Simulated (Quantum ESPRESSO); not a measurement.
Checking a run of Quantum ESPRESSO on the (110) slab of AlNi3 (cut from a parent of space group no. 221; 12 atoms in the cell). The aim is a self-consistent single point with DFT, PBE, plane waves, PSlibrary PAW (PBE) pseudopotentials.

Cell that was meant: a = 3.4878 Å, b = 4.9325 Å, c = 20.2279 Å, α = 90.00°, β = 90.00°, γ = 90.00°.

Part of the input:

```fortran
  occupations = 'smearing'
  smearing = 'gaussian'
  degauss = 0.0036749
  tot_charge = 1
  nspin = 2
  starting_magnetization(2) = 0.200
/
```

Output, abridged:

```
     file Al.pbe-n-kjpaw_psl.1.0.0.UPF: wavefunction(s)  3S 3P renormalized
   [... lines left out ...]
        k(    7) = (   0.4000000   0.0000000   0.0000000), wk =   0.1000000
        k(    8) = (   0.4000000   0.1767767   0.0000000), wk =   0.2000000
        k(    9) = (   0.4000000  -0.3535534   0.0000000), wk =   0.1000000

     Dense  grid:   206177 G-vectors     FFT dimensions: (  40,  60, 216)

     Smooth grid:   112181 G-vectors     FFT dimensions: (  30,  48, 180)

     Initial potential from superposition of free atoms

     starting charge      98.9911, renormalised to      98.0000

     negative rho (up, down):  3.026E-04 1.993E-04
     Self-consistent Calculation

     iteration #  1     ecut=    50.00 Ry     beta= 0.20

     negative rho (up, down):  2.432E-04 1.545E-04

     total energy              =   -1781.20080667 Ry
     estimated scf accuracy    <      32.19436517 Ry

     total magnetization       =     7.23 Bohr mag/cell
     absolute magnetization    =     7.42 Bohr mag/cell

     iteration #  2     ecut=    50.00 Ry     beta= 0.20

     negative rho (up, down):  2.283E-04 1.511E-04

     total energy              =   -1779.37211105 Ry
     estimated scf accuracy    <     210.61819674 Ry

   [... lines left out ...]
     atom   3 (R=0.292)  charge=  1.0892  magn= -0.0226
     atom   4 (R=0.292)  charge=  8.5678  magn=  0.4588
     atom   5 (R=0.292)  charge=  8.5678  magn=  0.4588
     atom   6 (R=0.292)  charge=  8.6950  magn=  0.4064
     atom   7 (R=0.292)  charge=  8.7435  magn=  0.3159
     atom   8 (R=0.292)  charge=  8.7435  magn=  0.3159
     atom   9 (R=0.292)  charge=  8.7501  magn=  0.2928
     atom  10 (R=0.292)  charge=  8.7219  magn=  0.2494
     atom  11 (R=0.292)  charge=  8.7219  magn=  0.2494
     atom  12 (R=0.292)  charge=  8.5862  magn=  0.4036
     End of self-consistent calculation

     the Fermi energy is    -1.0009 ev

!    total energy              =   -1789.90386050 Ry
     estimated scf accuracy    <          5.3E-11 Ry
     smearing contrib. (-TS)   =      -0.00100633 Ry
     internal energy E=F+TS    =   -1789.90285417 Ry

     total magnetization       =     2.89 Bohr mag/cell
     absolute magnetization    =     3.60 Bohr mag/cell

     convergence has been achieved in  50 iterations

     negative rho (up, down):  4.812E-04 4.304E-04

     Forces acting on atoms (cartesian axes, Ry/au):

     atom    1 type  1   force =     0.00000000    0.00000000   -0.01938327
     atom    2 type  1   force =     0.00000000    0.00000000    0.00769550
   [... lines left out ...]
     Total force =     0.046653     Total SCF correction =     0.000018
   [... lines left out ...]

     negative rho (up, down):  4.812E-04 4.304E-04
          total   stress  (Ry/bohr**3)                   (kbar)     P=      -18.50
  -0.00012924   0.00000000   0.00000000          -19.01        0.00        0.00
   0.00000000  -0.00000972   0.00000000            0.00       -1.43        0.00
   0.00000000   0.00000000  -0.00023834            0.00        0.00      -35.06

   JOB DONE.
```

Task: Can these results be used? Check the input.

Result: The run is not sound. The fault is an unintended net charge. A charged periodic cell changes the electron count and is neutralised by a uniform background, so energy, forces and pressure belong to another system. To fix it, remove the charge. The run converged in 50 iterations without an error; against the sound input the largest force goes from 0.677 to 0.583 eV/Å and the size of the net moment goes from 0.19 to 0.24 μB/atom.

The sound input it was made from differs as follows (other fixes are possible):
```diff
-  tot_charge = 1
```

With that input, the run converged in 46 iterations: free energy E − TS -24352.1644 eV; Fermi level (on the code's own zero) 2.30 eV; pressure averaged over the cell with its vacuum 1.00 GPa; largest force (vector length) 0.677 eV/Å; size of the cell's spin moment 2.32 μB (DFT, PBE, plane waves, PSlibrary PAW (PBE) pseudopotentials).

On the sound input: the starting cell comes from a database of computed structures (which also holds hypothetical and non-ambient phases and stackings), without a prior relaxation at this level. The slab is cut from that crystal, and its faces are unrelaxed. Its lattice was rescaled in the plane by a random factor within 2.5 % of one. The moments shrank to a small part of their start, a low-spin state that need not be the lowest. The two faces of this cut differ, and no dipole correction was used. Without a gap this mesh is coarse (it stands for a supercell whose shortest in-plane vector is 17 Å).
